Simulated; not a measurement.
Surface energy of the (31-40) surface of hcp Sc in its 1x1 cell, outermost plane spacing 0.53 Å in the ideal cut, worked from total energies, which count from the potentials' own zero.

Computed with PBE (plane waves to 420 eV, PAW).

Model: 28-atom slab, 10.9 Å thick at the start, 7x4x1 mesh, Fermi-Dirac 0.1 eV, dipole correction, all atoms relaxed; symmetry of the start imposed; no spin, no spin-orbit, no U.

```csv
quantity,value
"slab, Sc28",-59793.0065 eV
"bulk cell, Sc2, on the slab's in-plane mesh",-4271.6211 eV
area of one face,61.828 Å²
```

Q: What surface energy follows, as the mean over the slab's two faces?

A: the slab holds N = 14 bulk cells, so E(slab) − N·E(bulk) = 9.688 eV. Divided by 2A = 123.66 Å² this is 78.4 meV/Å², and with 1 eV/Å² = 16.02 J/m², γ = 1.26 J/m².
